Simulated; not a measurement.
# ZnSiP2: response to strain

Take ZnSiP2 in the chalcopyrite structure (space group I-42d, No. 122; a = 5.3531 Å, c = 10.4452 Å) as the base. Axes: x, y, z lie along a, b, c of the conventional cell.

Strains are applied to the cell and any free atomic positions relax; under biaxial strain the out-of-plane vector relaxes too.

Calculations: PBEsol/PAW, no SOC.

| variant | ratio −ε⊥/ε∥ | electron mass |
|---|---|---|
| base | – | 1.4 mₑ along c, 0.25 mₑ across (at Γ) |
| biaxial strain +0.75 %, plane normal [001], relaxed out of plane | – | 1.5 mₑ out of plane, 0.25 mₑ in plane (at Γ) |
| biaxial strain +1.50 %, plane normal [001], relaxed out of plane | 0.98 | 1.7 mₑ out of plane, 0.26 mₑ in plane (at Γ) |
| biaxial strain +2.25 %, plane normal [001], relaxed out of plane | 0.99 | 1.8 mₑ out of plane, 0.26 mₑ in plane (at Γ) |
| biaxial strain +3.00 %, plane normal [001], relaxed out of plane | 0.99 | – |

The levels and masses belong to the bands next to the band gap. Effective masses come from finite differences of ±0.01 Å⁻¹. Whether these cells are dynamically stable was not tested.
